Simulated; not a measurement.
# ZnO: response to strain

Start from ZnO in the wurtzite structure (space group P6_3mc, No. 186; a = 3.230 Å, c = 5.214 Å). Axes: x lies along a and z along c of the hexagonal cell.

Strains are applied to the cell and any free atomic positions relax; under biaxial strain the out-of-plane vector relaxes too.

Level of theory: PBEsol/PAW, spin-orbit coupling left out.

Notes on the quantities. in-plane stress: mean in-plane stress (compression positive).

```csv
case,in-plane stress,band gap,volume per atom
base,–,0.70 eV,11.78 Å³
"biaxial strain −3.00 %, plane normal [001], relaxed out of plane",[?],[?],11.41 Å³
"biaxial strain −2.40 %, plane normal [001], relaxed out of plane",+5.3 GPa,0.66 eV,11.48 Å³
"biaxial strain −1.80 %, plane normal [001], relaxed out of plane",+4.0 GPa,0.68 eV,11.56 Å³
"biaxial strain −1.20 %, plane normal [001], relaxed out of plane",[?],0.69 eV,11.63 Å³
"biaxial strain −0.60 %, plane normal [001], relaxed out of plane",+1.3 GPa,0.70 eV,11.71 Å³
```

Q: What belongs in the blanks?

A: 
- biaxial strain −3.00 %, plane normal [001], relaxed out of plane, in-plane stress: +6.7 GPa
- biaxial strain −3.00 %, plane normal [001], relaxed out of plane, band gap: 0.65 eV
- biaxial strain −1.20 %, plane normal [001], relaxed out of plane, in-plane stress: +2.6 GPa

No phonon test of stability was made.
